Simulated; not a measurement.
Consider Sn in the diamond structure (space group Fd-3m, No. 227).

```xyz
2
Lattice="0.0000 3.2367 3.2367 3.2367 0.0000 3.2367 3.2367 3.2367 0.0000" Properties=species:S:1:pos:R:3 pbc="T T T"
Sn     0.0000     0.0000     0.0000
Sn     1.6183     1.6183     1.6183
```

Method: LDA (PAW, without spin-orbit coupling).

Before the change:

Lattice parameter a: 6.473 Å

Modification: a hydrostatic pressure of 15 GPa.

Question: What does the calculation give for the lattice parameter a after the change?

Answer: The lattice parameter a drops by 0.4249 Å, from 6.473 Å to 6.049 Å.

Question: What happens to the valley order?

Answer: The valley order (the lowest conduction-band minima on the path, energy above the VBM, named in the base's zone) comes out as a point along ⟨100⟩, between Γ and X, 0.19 eV; L along ⟨111⟩ 0.27 eV; Γ 0.60 eV.

The levels and masses belong to the bands next to the band gap. Load acts through the strain it causes; cell and atoms are relaxed under it. Whether these cells are dynamically stable was not tested. Real tin already turns from the diamond structure to the denser, metallic β-tin near ambient pressure. Denser phases were not computed, and the cell at 15 GPa is hypothetical, far past the real transition. Spin-orbit coupling, left out here, would raise the valence-band top and so lower the valley energies measured from it.
